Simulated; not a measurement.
Take an 8-atom supercell of BN in the zinc blende structure (space group F-43m, No. 216; a = 3.606 Å) at its relaxed geometry as the base.

Computed with plane-wave PAW DFT at the PBEsol level (unnamed code 420 eV), scalar-relativistic without spin-orbit coupling.

Base values:

| Item | Value |
|---|---|
| Pressure | 0.0 GPa |

Perturbation: a neutral H interstitial (started 1.56 Å from the nearest host atom), atoms relaxed at fixed cell, starting from a slightly rattled geometry.

Problem. What happens to the pressure?

Solution. The pressure goes from zero to 26.1 GPa.

Problem. What happens to the largest displacement of a host atom from its site in the perfect cell?

Solution. The largest displacement of a host atom from its site in the perfect cell amounts to 0.02 Å.

The cell is small, so the values are those of an ordered compound at a high defect concentration; dilute-limit values will differ. The mesh was chosen for an insulator and is coarse for the gapless case. The defect cell is spin-polarised and ends with 0.7 μB, a fractional moment that hangs on the mesh and smearing.
